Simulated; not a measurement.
We consider wurtzite ZnTe (metastable phase), described by PBE-D3(BJ) (PAW).

Settings: plane-wave cutoff 520 eV, 12×12×6 k mesh (along the axes of the cell as run), Fermi–Dirac smearing 0.01 eV, scalar-relativistic PAW data made under PBE.

Computed points:

```
V (Å³/atom)  E − E_lowest (meV/atom)  P (GPa)
-----------  -----------------------  -------
27.047                          7.41    2.189
27.610                          1.78    1.033
28.174                          0.00    0.000
28.737                          1.65   -0.923
29.301                          6.38   -1.747
```

Task: Estimate the bulk modulus and its pressure derivative from these points.

Result: V0 = 28.174 Å³/atom, B0 = 48.8 GPa, B′ = 4.6 (fit to the energies at full precision).

Shape and atoms are relaxed at each volume.

Note: the bulk modulus comes from volumes at which shape and atoms were relaxed.

Spin–orbit coupling is not included.
